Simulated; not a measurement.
Given:

```
CELL_PARAMETERS angstrom
      5.74091     0.00000     0.00000
      2.87045     4.97177     0.00000
      2.87045    -1.65726     2.30891
ATOMIC_POSITIONS crystal
  Ba 0.00000 0.00000 0.00000
  Ti 0.00000 0.50000 0.50000
  O  0.50000 0.00000 0.00000
  O  0.00000 0.50000 0.00000
  O  0.50000 0.50000 0.00000
```

No spin polarisation.

Computed with PBE (plane waves to 420 eV, PAW, no spin-orbit coupling). Γ-centred 8×8×8 mesh, Fermi–Dirac width 0.05 eV.

Predict the mean in-plane stress (compression positive).

-3.5 GPa.

Estimate the electron mass.

0.73 mₑ out of plane, 0.57 mₑ in plane (at Γ).

What gap character does the calculation give?

Indirect, T → Γ.

What hole mass does the calculation give?

2.3 mₑ out of plane, 0.99 mₑ in plane (at R).

The cells carry an imposed strain or load. Effective masses come from finite differences of ±0.01 Å⁻¹. No phonon test of stability was made. The final runs are not spin-polarised. The cell was made from BaTiO3 in the cubic perovskite structure (space group Pm-3m, No. 221) by this change: biaxial strain +1.00 %, plane normal [111], relaxed out of plane. Many cubic perovskites are stable only at high temperature; tilts and polar distortions were not tested. This is not the structure that BaTiO3 has at room temperature and ambient pressure.

The program is a code for electronic structure.
